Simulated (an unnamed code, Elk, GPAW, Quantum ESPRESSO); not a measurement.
## MnFeSi4 (P4/mmm, 6 atoms in the cell) computed with different codes at matched settings

Self-consistent single point, at a second geometry (lattice scaled by 0.98). First geometry:

```xyz
6
Lattice="2.7295 0.0000 0.0000 0.0000 2.7295 0.0000 0.0000 0.0000 10.2855" Properties=species:S:1:pos:R:3 pbc="T T T"
Mn     0.0000     0.0000     5.1427
Fe     0.0000     0.0000     0.0000
Si     1.3647     1.3647     3.7494
Si     1.3647     1.3647     6.5361
Si     1.3647     1.3647     8.8902
Si     1.3647     1.3647     1.3953
```
Moments meant for the start (each program seeds them in its own way; μB, in the order of the atoms Mn Fe Si Si Si Si): 4.0 0.0 0.0 0.0 0.0 0.0.

Shared settings, as the unnamed code writes them: kpoints.mp_grid.grid = 7 7 2; scf.occupations.method = fermi_dirac; scf.occupations.width = 0.0073 Ry. Potentials and cutoffs stand in the table.

| code | model | ΔF from the first geometry (meV/atom) | pressure (GPa) | largest force (eV/Å) | cutoff |
|---|---|---|---|---|---|
| Elk | PBEsol, all-electron FP-LAPW, Elk's shipped species files, LAPW+lo basis | 5.0 | – | – | rgkmax 7.5 |
| GPAW | PBEsol, GPAW PAW datasets PBEsol (made by gpaw-setup) | 12.4 | 9.24 | 0.274 | 850 eV |
| unnamed code | PBEsol, PAW files made with PBE | 3.2 | 7.03 | 0.117 | default |
| Quantum ESPRESSO | PBEsol, PseudoDojo standard norm-conserving (PBESOL) pseudopotentials | 2.7 | 6.98 | 0.102 | 100 Ry |

Size of the force on each atom (eV/Å): Sizes of forces hide their directions.

| code | Mn1 | Fe2 | Si3 | Si4 | Si5 | Si6 |
|---|---|---|---|---|---|---|
| GPAW | 0.000 | 0.000 | 0.154 | 0.154 | 0.274 | 0.274 |
| unnamed code | 0.000 | 0.000 | 0.037 | 0.037 | 0.117 | 0.117 |
| Quantum ESPRESSO | 0.000 | 0.000 | 0.040 | 0.040 | 0.102 | 0.102 |

A dash marks a value that a program does not give, or that is left out as unsure.

On the unnamed code's run: the starting moments vanished: the run ended non-magnetic, which need not be the lowest state. The program warned that a starting moment was not kept.

The spread over the programs that give each value: ΔF from the first geometry within 9.7 meV/atom; pressure within 2.26 GPa; largest force within 0.172 eV/Å.

Elk treats all electrons, but the usual bases taken here (sphere radii, linearisation, local orbitals, empty states) were not tested for convergence, so the values are no reference for the others. The unnamed code's pressure is given at a fixed set of plane waves, as the other plane-wave codes print theirs; with its correction for the finite basis it is 7.13 GPa. In the pressure, GPAW (by 2.21) lies more than 1 GPa from the median of the plane-wave programs. In the force vectors, GPAW (by 0.157) lies more than 0.08 eV/Å from the median of the plane-wave programs.

The shared mesh is coarse (it stands for a supercell whose shortest vector is 19 Å), so the values are not converged in it.

The starting cell comes from a database of computed structures (which also holds hypothetical and non-ambient phases and stackings), without a prior relaxation at this level. For this run, on top of that: lattice scaled by 0.98.

Left out of this page: SIESTA (failed or unconverged).

Keys are those of the unnamed code.
